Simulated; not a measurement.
Given:

```xyz
2
Lattice="4.0133 0.0000 0.0000 0.0000 4.0133 0.0000 2.0067 -2.0067 2.8985" Properties=species:S:1:pos:R:3 pbc="T T T"
Zn     0.0000     0.0000     0.0000
Se     4.0133     2.0067     1.4493
```

No spin polarisation.

Method: DFT with PBE, PAW potentials and a 420 eV plane-wave cutoff, no spin-orbit coupling. Settings: 10×10×10 k-points, 0.05 eV Fermi–Dirac smearing.

Predict the gap character and in-plane stress.

The gap character comes out as direct at Γ and the mean in-plane stress (compression positive) is +0.8 GPa.

The cells carry an imposed strain or load. No phonon test of stability was made. The cell was made from ZnSe in the zinc blende structure (space group F-43m, No. 216) by this change: biaxial strain −1.00 %, plane normal [001], relaxed out of plane.
